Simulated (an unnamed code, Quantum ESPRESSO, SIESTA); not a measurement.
**BaF₂ (Fm-3m, 3 atoms in the cell) computed with different codes at matched settings**

Relaxation of cell and atoms.

```
BaF2
1.0
    0.00000     3.15645     3.15645
    3.15645     0.00000     3.15645
    3.15645     3.15645     0.00000
Ba F
1 2
Direct
  0.00000   0.00000   0.00000
  0.25000   0.25000   0.25000
  0.75000   0.75000   0.75000
```

Shared settings, as the unnamed code writes them: kpoints.mp_grid.grid = 5 5 5; scf.occupations.method = fixed. Potentials and cutoffs stand in the table.

```
code                                                                                                                                model  final volume (Å³/atom)  gap on the mesh (eV)       cutoff
----------------  -----------------------------------------------------------------------------------------------------------------------  ----------------------  --------------------  -----------
SIESTA            GGA PBE, numerical atomic orbitals DZP, PseudoDojo PBE standard norm-conserving potentials (rewritten from UPF to PSML)                   20.82                 5.768  grid 300 Ry
unnamed                                                                                                            PBE, default PAW files                   20.32                 6.732      default
Quantum ESPRESSO                                                          PBE, PseudoDojo standard norm-conserving (PBE) pseudopotentials                   20.25                 6.764        85 Ry
```

Gaps are read on the mesh.

The spread over the programs that give each value: final volume within 0.57 Å³/atom; gap on the mesh within 0.996 eV.

SIESTA uses small atom-centred bases, whose incompleteness enters pressures, forces and empty levels differently from a plane-wave cutoff. The programs treat the finite-basis stress differently while the cell relaxes: the unnamed code adds an estimate of it.

The starting cell comes from a database of computed structures (which also holds hypothetical and non-ambient phases and stackings), without a prior relaxation at this level. Its lattice was rescaled by a random factor within 2.5 % of one.

Left out of this page: GPAW (not drawn, or without a comparable value).

Keys are those of the unnamed code.
